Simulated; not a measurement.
For L1₀ (CuAu-type) FePd in its two-atom tetragonal cell (moment per cell), LDA (plane waves, PAW) gives:

```
Quantity                      Result
---------------------  -------------
lattice constant a           2.635 Å
c axis length                3.672 Å
enthalpy of formation  0.010 eV/atom
magnetic moment              2.80 μB
```

**Question.** What does PBE0 (PAW) give for the same quantities?

**Answer.** 
- lattice constant a: 2.753 Å (grows by 4.5 %)
- lattice parameter c: 3.738 Å (grows by 1.8 %)
- formation enthalpy: -0.369 eV/atom (moves by -0.379 eV/atom)
- magnetic moment: 3.50 μB (goes up by 0.70 μB)

Changes are worked out from the printed values.

Unless a cell is named, each level is at its own relaxed cell (LDA 12.75, PBE0 14.17 Å³/atom).

Spin-polarised runs: LDA (parallel moments), PBE0 (parallel moments). Formation enthalpies are against ferromagnetic bcc Fe and fcc Pd run without moments. Hybrids tend to make Pd ferromagnetic, so the PBE0 value may come out somewhat too negative.

The program's density-functional and Hartree–Fock values are scalar-relativistic unless marked +SOC, with PAW data made under PBE.
